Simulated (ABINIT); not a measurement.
**A self-consistent single point of a sheet of CdI2 (3 atoms in the cell) with ABINIT**

Level of theory: PBE, PAW (JTH v2.0 PBE PAW) (plane waves; ABINIT).

Input as run:

```
# CdI2, JTH v2.0 PBE PAW
pp_dirpath "./"
pseudos "Cd.GGA_PBE-JTH.xml, I.GGA_PBE-JTH.xml"
acell 4.2400000000 4.2400002494 17.4473560000 Angstrom
rprim
         1.0000000000    0.0000000000    0.0000000000
        -0.4999999706    0.8660254208    0.0000000000
         0.0000000000    0.0000000000    1.0000000000
natom 3
ntypat 2
znucl 48 53
typat 1 2 2
xcart
         0.0240174800   -0.0394110179    8.7682908893
        -0.0014861200    2.4497364363   10.3330744595
         2.0974686400    1.2616225816    7.0696686512
      Angstrom
ecut 20
pawecutdg 40
pawxcdev 0
ixc 11
occopt 3
tsmear 0.00367493
nband 18
kptopt 1
ngkpt 6 6 1
nshiftk 1
shiftk 0 0 0
nstep 50
toldfe 1.0e-09
diemac 20
prtwf 0
prtden 0
enunit 2
```

Output, abridged:

```
 Symmetries : space group P1 (#  1); Bravais aP (primitive triclinic)

 -outvars: echo values of preprocessed input variables --------
            acell      8.0124388034E+00  8.0124392747E+00  3.2970724583E+01 Bohr
           diemac      2.00000000E+01
             ecut      2.00000000E+01 Hartree
           enunit           2
              ixc          11
         kptrlatt        6    0    0      0    6    0      0    0    1
          kptrlen      4.80746328E+01
            natom           3
            nband          18
            ngfft          36      36     135
          ngfftdg          48      48     192
             nkpt          20
            nstep          50
             nsym           1
           ntypat           2
           occopt           3
        pawecutdg      4.00000000E+01 Hartree
         pawxcdev           0
            rprim      1.0000000000E+00  0.0000000000E+00  0.0000000000E+00
                      -4.9999997060E-01  8.6602542080E-01  0.0000000000E+00
                       0.0000000000E+00  0.0000000000E+00  1.0000000000E+00
          spgroup           1
           toldfe      1.00000000E-09 Hartree
           tsmear      3.67493000E-03 Hartree
            typat      1  2  2
           useylm           1
             xred      2.9799999797E-04 -1.0733000004E-02  5.0255700000E-01
                       3.3322400000E-01  6.6714899998E-01  5.9224300000E-01
                       6.6647799999E-01  3.4358399997E-01  4.0520000000E-01
            znucl       48.00000   53.00000

== DATASET  1 ==================================================================

 Exchange-correlation functional for the present dataset will be:
  GGA: Perdew-Burke-Ernzerhof functional - ixc=11
 Citation for XC functional:
  J.P.Perdew, K.Burke, M.Ernzerhof, PRL 77, 3865 (1996)

 Real(R)+Recip(G) space primitive vectors, cartesian coordinates (Bohr,Bohr^-1):
 R(1)=  8.0124388  0.0000000  0.0000000  G(1)=  0.1248059  0.0720567  0.0000000
 R(2)= -4.0062194  6.9389761  0.0000000  G(2)=  0.0000000  0.1441135  0.0000000
 R(3)=  0.0000000  0.0000000 32.9707246  G(3)=  0.0000000  0.0000000  0.0303299
 Unit cell volume ucvol=  1.8331103E+03 bohr^3
 Angles (23,13,12)=  9.00000000E+01  9.00000000E+01  1.19999998E+02 degrees

 Coarse grid specifications (used for wave-functions):

 getcut: wavevector=  0.0000  0.0000  0.0000  ngfft=  36  36 135
         ecut(hartree)=     20.000   => boxcut(ratio)=   2.01881

 Fine grid specifications (used for densities):

 getcut: wavevector=  0.0000  0.0000  0.0000  ngfft=  48  48 192
         ecut(hartree)=     40.000   => boxcut(ratio)=   2.04540

   4.99463825E+03                                ecore*ucvol(ha*bohr**3)

_setup2: Arith. and geom. avg. npw (full set) are    7831.361    7831.298

--- !BeginCycle
solver: {iscf: 17, nstep: 50, nline: 4, wfoptalg: 10, }
tolerances: {toldfe: 1.00E-09, }
...

     iter   Etot(hartree)      deltaE(h)  residm     nres2
 ETOT  1  -70.827099451164    -7.083E+01 1.510E-01 2.003E+00
 ETOT  2  -70.943814121547    -1.167E-01 3.377E-03 6.242E-01
 ETOT  3  -70.941773148086     2.041E-03 1.138E-03 1.004E-01
 ETOT  4  -70.941753801022     1.935E-05 2.444E-04 1.120E-02
 ETOT  5  -70.941767933120    -1.413E-05 2.814E-04 3.717E-04
 ETOT  6  -70.941776522190    -8.589E-06 3.595E-04 1.062E-04
   [... 20 lines left out ...]
 ETOT 27  -70.941794852631    -2.518E-09 2.371E-06 2.643E-10
 ETOT 28  -70.941794854504    -1.873E-09 1.897E-06 1.543E-10
 ETOT 29  -70.941794855667    -1.162E-09 1.809E-06 9.231E-11
 ETOT 30  -70.941794855971    -3.043E-10 1.456E-06 6.823E-11
 ETOT 31  -70.941794856396    -4.247E-10 1.376E-06 2.547E-11

 At SCF step   31, etot is converged :
  for the second time, diff in etot=  4.247E-10 < toldfe=  1.000E-09

 Cartesian components of stress tensor (hartree/bohr^3)
  sigma(1 1)= -4.31130679E-05  sigma(3 2)= -1.36046852E-06
  sigma(2 2)= -4.16407590E-05  sigma(3 1)= -1.09356970E-07
  sigma(3 3)= -4.42881802E-05  sigma(2 1)=  7.30846988E-07

 ----iterations are completed or convergence reached----

 reduced coordinates (array xred) for    3 atoms
       0.000297999998     -0.010733000004      0.502557000000
       0.333223999997      0.667148999981      0.592243000000
       0.666477999991      0.343583999975      0.405200000000
 cartesian forces (eV/Angstrom) at end:
    1     -0.09841252050204     0.18029469977572    -0.42103451187429
    2      0.05306771712629    -0.07326774845914     0.90122138163254
    3      0.04534480337575    -0.10702695131658    -0.48018686975825
 frms,max,avg= 3.7770299E-01 9.0122138E-01   1.412E-04 -1.765E-04 -4.548E-04 e/A
 length scales=  8.012438803435  8.012439274733 32.970724582959 bohr
              =  4.240000000000  4.240000249400 17.447356000000 angstroms
 Fermi (or HOMO) energy (hartree) =  -0.13354   Average Vxc (hartree)=  -0.14051
 Eigenvalues (hartree) for nkpt=  20  k points:
 kpt#   1, nband= 18, wtk=  0.02778, kpt=  0.0000  0.0000  0.0000 (reduced coord)
  -0.63175   -0.60441   -0.46419   -0.46408   -0.45836   -0.45519   -0.45515   -0.30477
  -0.21203   -0.20089   -0.20074   -0.18428   -0.18306   -0.07279   -0.01969    0.02987
   0.03656    0.04449
      occupation numbers for kpt#   1
   2.00000    2.00000    2.00000    2.00000    2.00000    2.00000    2.00000    2.00000
   2.00000    2.00000    2.00000    2.00000    2.00000    0.00000    0.00000    0.00000
   0.00000    0.00000
 prteigrs : prtvol=0 or 1, do not print more k-points.

 Fermi (or HOMO) energy (eV) =  -3.63387   Average Vxc (eV)=  -3.82336
 Eigenvalues (   eV  ) for nkpt=  20  k points:
 kpt#   1, nband= 18, wtk=  0.02778, kpt=  0.0000  0.0000  0.0000 (reduced coord)
 -17.19075  -16.44683  -12.63136  -12.62833  -12.47248  -12.38635  -12.38523   -8.29335
  -5.76962   -5.46653   -5.46229   -5.01458   -4.98124   -1.98077   -0.53582    0.81292
   0.99486    1.21059
 prteigrs : prtvol=0 or 1, do not print more k-points.

--- !EnergyTerms
comment             : Components of total free energy in Hartree
kinetic             :  1.97527381910663E+01
hartree             :  1.25308948349782E+02
xc                  : -1.17330430672369E+01
Ewald energy        :  6.19594380810938E+01
psp_core            :  2.72467953956256E+00
local_psp           : -2.67547417644263E+02
spherical_terms     : -1.40714028110642E+00
internal            : -7.09417968311017E+01
'-kT*entropy'       : -7.55062702923846E-08
total_energy        : -7.09417969066080E+01
total_energy_eV     : -1.93042446734387E+03
...

-Cartesian components of stress tensor (GPa)         [Pressure=  1.2655E+00 GPa]
- sigma(1 1)= -1.26843004E+00  sigma(3 2)= -4.00263591E-02
- sigma(2 2)= -1.22511322E+00  sigma(3 1)= -3.21739261E-03
- sigma(3 3)= -1.30300303E+00  sigma(2 1)=  2.15022571E-02

 Calculation completed.
```

The run converged in 31 iterations.

The starting cell was generated: these elements placed on a structure prototype, without a prior relaxation; it need not be a known phase or ordering of this composition. Its atoms were displaced at random.

Cost on one core of a shared machine: roughly 9 min.
